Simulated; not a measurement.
Here is the system:

```xyz
2
Lattice="0.0000 2.9294 2.9294 2.9294 0.0000 2.9294 2.9294 2.9294 0.0000" Properties=species:S:1:pos:R:3 pbc="T T T"
Hg     0.0000     0.0000     0.0000
Se     4.3942     4.3942     4.3942
```

These are PBEsol, rigid bands (plane waves, PAW, scalar-relativistic) values and carry that method's errors. Condition of this run: hydrostatic pressure 10 GPa (the target of the relaxation). Geometry: cell and atoms relaxed with PBEsol, then loaded as said. The zinc-blende structure is held; real HgSe leaves it for the cinnabar phase well below this pressure.

Problem. Is this a good metal at this level?

Solution. No. No gap is resolved, and few carriers conduct, as in a semimetal or a zero-gap semiconductor. N(E_F) = 0.0120 states/eV a cell at 300 K and the Drude plasma energy along the best axis is 0.22 eV, tens of times under that of a simple or noble metal.

Spin-orbit coupling is left out; it can open or close a small gap.
